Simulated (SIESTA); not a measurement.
**A series of runs on Li2MoO3 (P1, 12 atoms in the cell)**

```
Li2MoO3
1.0
    4.93121     0.00000     0.00000
    2.25171     4.39250     0.00000
    1.68033    -0.06059     4.93299
Li Mo O
4 2 6
Cartesian
  7.71797   3.45585   4.88566
  1.13689   0.84319   0.04287
  3.59735   2.22562  -0.01507
  1.97007   2.18350   2.43890
  4.50849   3.71022   2.46165
  4.37464   0.58931   2.47062
  6.16018   0.58180   3.61368
  2.68112   3.75274   1.34129
  3.70595   2.13030   3.58348
  5.16433   2.21893   1.35685
  2.81636   0.76742   1.13810
  6.04041   3.56287   3.81344
```

Base run A: SIESTA 5.4.2 with GGA PBEsol, numerical atomic orbitals TZP, PseudoDojo PBEsol standard norm-conserving potentials (rewritten from UPF to PSML), self-consistent single point.

Its settings: XC.functional = GGA; XC.authors = PBEsol; potentials = PseudoDojo PBEsol standard; PAO.BasisSize = TZP; PAO.EnergyShift = 0.01 Ry; MeshCutoff = 350 Ry; kgrid.MonkhorstPack = 5 5 4; OccupationFunction = FD; ElectronicTemperature = 10 K; PAO.Polarization.NonPerturbative = true; MaxSCFIterations = 150; SCF.Mixer.Method = Pulay; SCF.Mixer.Weight = 0.2; SCF.Mixer.History = 8; SCF.DM.Tolerance = 1.0E-05.

The starting cell comes from a database of computed structures (which also holds hypothetical and non-ambient phases and stackings), without a prior relaxation at this level. Its atoms were displaced at random from the sites of space group no. 2. Spin polarisation is off, so no magnetic state of the Mo 4d electrons was tried; one may lie lower, above all at large U, and have another gap and other forces. Values carry the incompleteness of an atom-centred basis. In the base run, forces exceed 1 eV/Å.

A dash stands where there is no value to compare (another energy zero or no entropy term, no result, no spin, no clean gap, or a mesh too coarse for one). 

Run A gave: pressure (GPa) -1.04; largest force (eV/Å) 1.698; gap on the mesh (eV) 0.006. So small a gap on a 5 × 5 × 4 mesh doesn't tell an insulator from a metal.

Runs:
- B: DFTU.ProjectorGenerationMethod: default → 2; DFTU.CutoffNorm: default → 0.9; DFTU.FirstIteration: default → true; DFTU.proj: default → [Mo 1, n=4 2, 1.00 0.00, 0.00 0.00] [GGA PBEsol+U]
- C: DFTU.ProjectorGenerationMethod: default → 2; DFTU.CutoffNorm: default → 0.9; DFTU.FirstIteration: default → true; DFTU.proj: default → [Mo 1, n=4 2, 2.00 0.00, 0.00 0.00] [GGA PBEsol+U]
- D: DFTU.ProjectorGenerationMethod: default → 2; DFTU.CutoffNorm: default → 0.9; DFTU.FirstIteration: default → true; DFTU.proj: default → [Mo 1, n=4 2, 3.00 0.00, 0.00 0.00] [GGA PBEsol+U]
- E: DFTU.ProjectorGenerationMethod: default → 2; DFTU.CutoffNorm: default → 0.9; DFTU.FirstIteration: default → true; DFTU.proj: default → [Mo 1, n=4 2, 4.00 0.00, 0.00 0.00] [GGA PBEsol+U]
- F: DFTU.ProjectorGenerationMethod: default → 2; DFTU.CutoffNorm: default → 0.9; DFTU.FirstIteration: default → true; DFTU.proj: default → [Mo 1, n=4 2, 5.00 0.00, 0.00 0.00] [GGA PBEsol+U]
- G: DFTU.ProjectorGenerationMethod: default → 2; DFTU.CutoffNorm: default → 0.9; DFTU.FirstIteration: default → true; DFTU.proj: default → [Mo 1, n=4 2, 6.00 0.00, 0.00 0.00] [GGA PBEsol+U]
- H: DFTU.ProjectorGenerationMethod: default → 2; DFTU.CutoffNorm: default → 0.9; DFTU.FirstIteration: default → true; DFTU.proj: default → [Mo 1, n=4 2, 7.00 0.00, 0.00 0.00] [GGA PBEsol+U]

Task: What does run C change against A?

Result: The pressure goes from -1.04 to -1.16 GPa, the largest force goes from 1.698 to 2.045 eV/Å and the gap on the mesh goes from 0.006 to 0.226 eV.

Task: What does run G change against A?

Result: The pressure goes from -1.04 to -0.76 GPa, the largest force goes from 1.698 to 2.563 eV/Å and the gap on the mesh goes from 0.006 to 0.855 eV.

| run | pressure (GPa) | largest force (eV/Å) | gap on the mesh (eV) | Hubbard energy (eV/atom) |
|---|---|---|---|---|
| A | -1.04 | 1.698 | 0.006 | – |
| B | -1.13 | 1.896 | 0.083 | 0.198 |
| C | -1.16 | 2.045 | 0.226 | 0.392 |
| D | -1.13 | 2.202 | 0.414 | 0.582 |
| E | -1.05 | 2.340 | 0.630 | 0.769 |
| F | -0.93 | 2.460 | 0.841 | 0.951 |
| G | -0.76 | 2.563 | 0.855 | 1.128 |
| H | -0.52 | 2.648 | 0.812 | 1.300 |

Left out of this page: 1 run of the series stopped by limits of time or memory.
